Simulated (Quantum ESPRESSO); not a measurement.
# Worked example: self-consistent single point of NaF (Fm-3m, 2 atoms in the cell) in Quantum ESPRESSO

Method of the run: PBE, PseudoDojo standard norm-conserving (PBE) pseudopotentials (plane waves; Quantum ESPRESSO 7.5).

Input as run:

```fortran
&CONTROL
  calculation = 'scf',
  prefix = 'scf',
  outdir = './work',
  pseudo_dir = './',
  tprnfor = .true.,
  tstress = .true.,
/
&SYSTEM
  ibrav = 2,
  celldm(1) = 8.533164140,
  nat = 2,
  ntyp = 2,
  ecutwfc = 90,
  occupations = 'fixed',
  nbnd = 10,
/
&ELECTRONS
  conv_thr = 1e-10,
/
ATOMIC_SPECIES
Na    22.9898  Na.upf
F     18.9984  F.upf
ATOMIC_POSITIONS {crystal}
Na    0.000000000    0.000000000    0.000000000
F     0.500000000    0.500000000    0.500000000
K_POINTS {automatic}
9 9 9  1 1 1
```

Output, abridged:

```
     G-vector sticks info
     --------------------
     sticks:   dense  smooth     PW     G-vecs:    dense   smooth      PW
     Sum         913     913    283                17933    17933    3119

     bravais-lattice index     =            2
     lattice parameter (alat)  =       8.5332  a.u.
     unit-cell volume          =     155.3354 (a.u.)^3
     number of atoms/cell      =            2
     number of atomic types    =            2
     number of electrons       =        16.00
     number of Kohn-Sham states=           10
     kinetic-energy cutoff     =      90.0000  Ry
     charge density cutoff     =     360.0000  Ry
     scf convergence threshold =      1.0E-10
     mixing beta               =       0.7000
     number of iterations used =            8  plain     mixing
     Exchange-correlation= PBE
                           (   1   4   3   4   0   0   0)

     crystal axes: (cart. coord. in units of alat)
               a(1) = (  -0.500000   0.000000   0.500000 )
               a(2) = (   0.000000   0.500000   0.500000 )
               a(3) = (  -0.500000   0.500000   0.000000 )

     reciprocal axes: (cart. coord. in units 2 pi/alat)
               b(1) = ( -1.000000 -1.000000  1.000000 )
               b(2) = (  1.000000  1.000000  1.000000 )
               b(3) = ( -1.000000  1.000000 -1.000000 )

     ./Na.upf
     Pseudo is Norm-conserving, Zval =  9.0
     Using radial grid of 1992 points,  4 beta functions with:

     ./F.upf
     Pseudo is Norm-conserving + core correction, Zval =  7.0
     Using radial grid of  832 points,  5 beta functions with:

     atomic species   valence    mass     pseudopotential
     Na                9.00    22.98980     Na( 1.00)
     F                 7.00    18.99840     F ( 1.00)

     48 Sym. Ops., with inversion, found

   Cartesian axes

     site n.     atom                  positions (alat units)
         1        Na     tau(   1) = (   0.0000000   0.0000000   0.0000000  )
         2        F      tau(   2) = (  -0.5000000   0.5000000   0.5000000  )

     number of k points=    85
                       cart. coord. in units 2pi/alat
        k(    1) = (  -0.0555556   0.0555556   0.0555556), wk =   0.0054870
        k(    2) = (  -0.1666667   0.1666667  -0.0555556), wk =   0.0164609
        k(    3) = (  -0.2777778   0.2777778  -0.1666667), wk =   0.0164609
   [... 82 lines left out ...]

     Dense  grid:    17933 G-vectors     FFT dimensions: (  40,  40,  40)

     Initial potential from superposition of free atoms

     starting charge      15.9937, renormalised to      16.0000

     Self-consistent Calculation

     iteration #  1     ecut=    90.00 Ry     beta= 0.70
     Davidson diagonalization with overlap
     ethr =  1.00E-02,  avg # of iterations =  3.8

     total energy              =    -140.87791039 Ry
     estimated scf accuracy    <       0.20245221 Ry

     iteration #  2     ecut=    90.00 Ry     beta= 0.70
     Davidson diagonalization with overlap
     ethr =  1.27E-03,  avg # of iterations =  2.1

     total energy              =    -140.93146860 Ry
     estimated scf accuracy    <       0.15425871 Ry

     iteration #  3     ecut=    90.00 Ry     beta= 0.70
     Davidson diagonalization with overlap
     ethr =  9.64E-04,  avg # of iterations =  2.0

     total energy              =    -140.96295324 Ry
     estimated scf accuracy    <       0.00119180 Ry

   [... 5 blocks of this kind left out ...]

     iteration #  9     ecut=    90.00 Ry     beta= 0.70
     Davidson diagonalization with overlap
     ethr =  2.78E-11,  avg # of iterations =  2.0

     total energy              =    -140.96306638 Ry
     estimated scf accuracy    <          3.9E-10 Ry

     iteration # 10     ecut=    90.00 Ry     beta= 0.70
     Davidson diagonalization with overlap
     ethr =  2.44E-12,  avg # of iterations =  2.0

     End of self-consistent calculation

          k =-0.0556 0.0556 0.0556 (  2220 PWs)   bands (ev):

   -45.3386 -17.7405 -17.2179 -17.2179 -17.1662   1.4632   1.5236   1.5236
     8.4372  20.6538

          k =-0.1667 0.1667-0.0556 (  2213 PWs)   bands (ev):

   -45.3357 -17.8971 -17.2255 -17.2177 -16.9838   1.1505   1.4649   1.4836
     9.0233  19.1515

   [... 83 blocks of this kind left out ...]

     highest occupied, lowest unoccupied level (ev):     1.5236    8.4372

!    total energy              =    -140.96306638 Ry
     estimated scf accuracy    <          3.4E-11 Ry

     The total energy is the sum of the following terms:
     one-electron contribution =     -74.02104828 Ry
     hartree contribution      =      44.02931702 Ry
     xc contribution           =     -25.03153588 Ry
     ewald contribution        =     -85.93979925 Ry

     convergence has been achieved in  10 iterations

     Forces acting on atoms (cartesian axes, Ry/au):

     atom    1 type  1   force =     0.00000000    0.00000000   -0.00000000
     atom    2 type  2   force =     0.00000000    0.00000000    0.00000000

     Total force =     0.000000     Total SCF correction =     0.000000

          total   stress  (Ry/bohr**3)                   (kbar)     P=       70.33
   0.00047810  -0.00000000  -0.00000000           70.33       -0.00       -0.00
  -0.00000000   0.00047810   0.00000000           -0.00       70.33        0.00
  -0.00000000   0.00000000   0.00047810           -0.00        0.00       70.33

   JOB DONE.
```

The run converged in 10 iterations.

The starting cell comes from a database of computed structures (which also holds hypothetical and non-ambient phases and stackings), without a prior relaxation at this level. Its lattice was rescaled by a random factor within 2.5 % of one. With a pressure of about 7 GPa the cell is away from its equilibrium volume at this level. Another mesh or the band path of this cell gives a smaller gap, so this value is not converged in the mesh.
